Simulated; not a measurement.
## What biaxial strain −3.00 %, plane normal [001], relaxed out of plane does to TlBr

Base system: TlBr in the CsCl type structure (space group Pm-3m, No. 221; a = 4.0532 Å). Axes: x, y, z lie along the cube axes.

It is then changed as follows: compressive biaxial strain of 3.00 % in the plane normal to [001], as in epitaxy on a mismatched substrate; the out-of-plane cell vector and the atoms relax.

Calculations: PBE, PAW, 420 eV (no spin-orbit coupling). Settings: 8×8×8 k-points, 0.05 eV Fermi–Dirac smearing.

```csv
quantity,base,changed,shift
shortest interatomic distance,3.510 Å,3.466 Å,-0.044 Å
energy relative to the base (free energy F),0 meV/atom,+7.6 meV/atom,+7.6 meV/atom
"pressure (mean of the normal stresses, compression positive)",-0.01 GPa,0.84 GPa,+0.85 GPa
band gap,1.99 eV,1.69 eV,-0.306 eV
gap character,–,"indirect, Z → X",–
smallest direct gap,1.99 eV,1.84 eV,-0.15 eV
hole mass,"0.31 mₑ along k, 0.52 mₑ across (at X)","0.26 mₑ along k, 0.50 mₑ across (at X)",–
"valley order (the lowest conduction-band minima on the path, energy above the VBM, named in the base's zone)",X along ⟨100⟩ 1.99 eV; R along ⟨111⟩ 2.35 eV,X along [010] 1.69 eV; X along [001] 2.01 eV; R along [111] 2.01 eV,–
out-of-plane strain,–,+2.16 %,–
ratio −ε⊥/ε∥,–,0.72,–
mean in-plane stress (compression positive),–,+1.3 GPa,–
```

Spin-orbit coupling, missing from the scalar runs, can matter with Tl. Effective masses come from finite differences of ±0.01 Å⁻¹. Along k means along the line from Γ to the band edge. Stability against distortions was not tested. Labels are those of the standard path for the cell's own space group.
